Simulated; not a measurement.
Impurities on the N site of wurtzite GaN. The bounds on chemical potentials count only the phases computed here; "not settled" covers levels within 0.1 eV of a band edge and carriers that are partly localised.

Method: PBE, PAW (plane waves to 420 eV). Set-up: 96-site cell; 2×2×2 shifted k-points; host gap 1.71 eV; only charges +1, 0 and −1 tried, charged states image-corrected; no spin–orbit coupling; finite-size errors of tenths of an eV; flagged in the runs: for some of the defects a doubtful potential alignment, a host whose relaxation on this sampling wasn't shown to rest, a strain field that reaches the edge of the cell.

```csv
impurity,neighbours in the neutral state (Å),moment (μB),E_f of the neutral state (eV; limit and bounding phases),levels above the VBM (eV)
Se,"Ga 2.34, Ga 2.34, Ga 2.35, Ga 2.36",quenched,–,shallow donor
O,"Ga 2.05, Ga 2.05, Ga 2.05, Ga 2.06",quenched,–,shallow donor
Bi,"Ga 2.43, Ga 2.43, Ga 2.44, Ga 2.44",not spin-polarised,–,(+1/0) 0.74
As,"Ga 2.27, Ga 2.27, Ga 2.27, Ga 2.29",not spin-polarised,"2.82 (Ga-rich, zinc-blende GaAs)",not settled: (+1/0) within 0.1 eV of the VBM
Si,"Ga 2.23, Ga 2.23, Ga 2.27, Ga 2.28",1.0,"5.77 (Ga-rich, beta Si3N4)",(+1/0) 0.57; (0/−1) 1.12
```

Deep levels: Bi, Si. Shallow donors: Se, O. Shallow acceptors: none. No level in the gap: none. Not decided here: As.
